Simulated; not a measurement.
## One O on a slab of composition ScC (8 atoms a cell, 7.0 Å from the lowest to the highest atom), built from the crystal ScC of space group 225, at the in-plane lattice given, started with O 1.9 Å from Sc

All values below come from PBE (plane waves to 420 eV, PAW).

Model: 9-atom slab, 12x9x1 mesh, Fermi-Dirac 0.1 eV, dipole correction, 4 atoms held, the rest relaxed; no symmetry held; no spin, no spin-orbit, no U, no dispersion correction. At the end it is bonded to C + Sc. In PBE it is, or lies within 0.03 eV of, the lowest of the starts that converged.

End structure:

```
CELL_PARAMETERS angstrom
      3.31333     0.00000     0.00000
     -3.31333     3.31333     0.00000
      0.00000     0.00000    26.00000
ATOMIC_POSITIONS crystal
  C  0.00000 0.00000 0.30769
  C  0.00000 0.50000 0.39780
  C  0.00086 0.99948 0.48952
  C  0.97310 0.49978 0.57647
  Sc 0.00000 0.00000 0.39780
  Sc 0.00000 0.50000 0.30769
  Sc 0.98218 0.99981 0.57455
  Sc 0.99272 0.49970 0.48641
  O  0.73444 0.49994 0.61761
```

adsorption energy against ½ O2(g): -3.69 eV
work function of the top face: 4.52 eV
change of the work function: 0.39 eV
change of the step from the bottom to the top vacuum level, against the clean slab: 0.27 eV
energy released by relaxation: 4.88 eV
height of the binding atom over the mean of the host atoms within 0.3 Å of the top one: 1.094 Å
nearest host atoms of the binding atom: C at 1.33 Å, Sc at 2.17 Å, Sc at 3.52 Å
largest move of a host atom from the start: 0.12 Å
note: the adsorbate left its starting site by 1.8 Å
cost: around 19 core-minutes (rough)

A negative adsorption energy means that the adsorbate is more stable on the surface than in its reference.
